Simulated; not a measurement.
Related cells compared by their band gap.

Cell A: PbTe (rock salt, Fm-3m), 2 atoms in the cell, k-point mesh 10×10×10 on the run's own vectors.
Space group Fm-3m (No. 225); a = 6.4719 Å, b = 6.4719 Å, c = 6.4719 Å, α = 90.00°, β = 90.00°, γ = 90.00°

```tsv
atom	site	symmetry	x	y	z
Pb	4a	m-3m	0.0000	0.0000	0.0000
Te	4b	m-3m	0.5000	0.5000	0.5000
```
(The calculation used a cell of 2 atoms; values per cell refer to that cell.)

Cell B: P (black phosphorus, Cmce), 4 atoms in the cell, k-point mesh 10×8×10 on the run's own vectors.
Space group Cmce (No. 64); a = 3.323 Å, b = 10.193 Å, c = 4.162 Å, α = β = γ = 90.00°

| atom | site | symmetry | x | y | z |
|---|---|---|---|---|---|
| P | 8f | m.. | 0.0000 | 0.1065 | 0.0717 |
(The calculation used a cell of 4 atoms; values per cell refer to that cell.)

Cell C: Si (diamond, Fd-3m), 2 atoms in the cell, k-point mesh 12×12×12 on the run's own vectors.
```cif
data_Si2
_chemical_formula_sum 'Si2'
_space_group_name_H-M_alt 'P 1'
_space_group_IT_number 1
_cell_length_a 3.83334
_cell_length_b 3.83334
_cell_length_c 3.83334
_cell_angle_alpha 60.000
_cell_angle_beta 60.000
_cell_angle_gamma 60.000
loop_
_space_group_symop_operation_xyz
  'x, y, z'
loop_
_atom_site_label
_atom_site_type_symbol
_atom_site_fract_x
_atom_site_fract_y
_atom_site_fract_z
_atom_site_occupancy
Si1 Si 0.00000 0.00000 0.00000 1
Si2 Si 0.25000 0.25000 0.25000 1
```

Cell D: CuCl (zinc blende, F-43m), 2 atoms in the cell; spin state with PBE: run without spin, k-point mesh 12×12×12 on the run's own vectors.
```cif
data_Cl4Cu4
_chemical_formula_sum 'Cu4 Cl4'
_space_group_name_H-M_alt 'F-43m'
_space_group_IT_number 216
_space_group_name_Hall 'F -4 2 3'
_cell_length_a 5.33562
_cell_length_b 5.33562
_cell_length_c 5.33562
_cell_angle_alpha 90.000
_cell_angle_beta 90.000
_cell_angle_gamma 90.000
loop_
_atom_site_label
_atom_site_type_symbol
_atom_site_symmetry_multiplicity
_atom_site_Wyckoff_symbol
_atom_site_fract_x
_atom_site_fract_y
_atom_site_fract_z
_atom_site_occupancy
Cu1 Cu 4 a 0.00000 0.00000 0.00000 1
Cl1 Cl 4 d 0.75000 0.75000 0.75000 1
```
(The calculation used a cell of 2 atoms; values per cell refer to that cell.)

All numbers come from an electronic-structure code, plane waves with PAW, its PAW set soft_1, cutoff 420 eV. The structures are at rest with PBE+D3(BJ); other levels are single points on them. HSE06 runs on coarser k-point meshes, which give the PBE gaps of the finer ones within 0.03 eV. Some cells are metallic or hold partly filled levels, where a hybrid on a coarse mesh is less sure. Neutral cells; Fermi-Dirac smearing of at most 0.05 eV in the solids, energies taken to zero width. The lattices are those relaxed with PBE+D3(BJ), so at other levels the solids can be strained, which adds to the spread. Spin-orbit coupling is left out. No Hubbard U is applied. A dispersion term ran beside these levels; it doesn't touch the electrons. Gaps are highest filled to lowest empty Kohn-Sham level on the run's k-point mesh, states of defects and surfaces included; edges off the mesh make the true gap smaller, and under 0.08 eV counts as none; a gap is called direct where the least direct separation is within 0.02 eV of it.

Q: Predict the band gap (eV) of each cell with PBE.

A: 
| system | PBE |
|---|---|
| A | 0.75 (direct) |
| B | none |
| C | 0.56 (indirect) |
| D | 0.62 (direct) |

With PBE the value is lowest for B and highest for A.

Q: And at the other levels?

A: 
| cell | HSE06 |
|---|---|
| A | 1.13 |
| B | none |
| C | 1.12 |
| D | 2.41 |

With HSE06 the value is lowest for B and highest for D. Real black phosphorus is a narrow-gap semiconductor. The relaxation with PBE+D3(BJ) shortened c of cell B from 4.38 to 4.16 Å, and such compression narrows the gap, so "none" holds for this compressed cell.
